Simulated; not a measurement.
KMgF3: response to strain

The reference is KMgF3 in the cubic perovskite structure (space group Pm-3m, No. 221; a = 4.0543 Å). Axes: x, y, z lie along the cube axes.

Strains are applied to the cell and any free atomic positions relax; under biaxial strain the out-of-plane vector relaxes too.

Calculations: PBE, spin-orbit coupling left out.

Notes on the quantities. energy relative to the base: free energy F.

```tsv
case	shortest interatomic distance	smallest direct gap	energy relative to the base	gap character	band gap
base	2.027 Å	7.28 eV	0 meV/atom	indirect, R → Γ	6.96 eV
biaxial strain −2.53 %, plane normal [110], relaxed out of plane	1.976 Å	7.43 eV	+7.9 meV/atom	indirect, T → Γ	7.19 eV
biaxial strain −0.95 %, plane normal [111], relaxed out of plane	2.018 Å	7.35 eV	+1.1 meV/atom	indirect, T → Γ	7.05 eV
isotropic strain −1.62 %	1.994 Å	7.64 eV	+6.9 meV/atom	indirect, R → Γ	7.32 eV
isotropic strain −1.34 %	2.000 Å	7.58 eV	+4.7 meV/atom	indirect, R → Γ	7.25 eV
```

No phonon test of stability was made. Labels are those of the standard path for the cell's own space group.
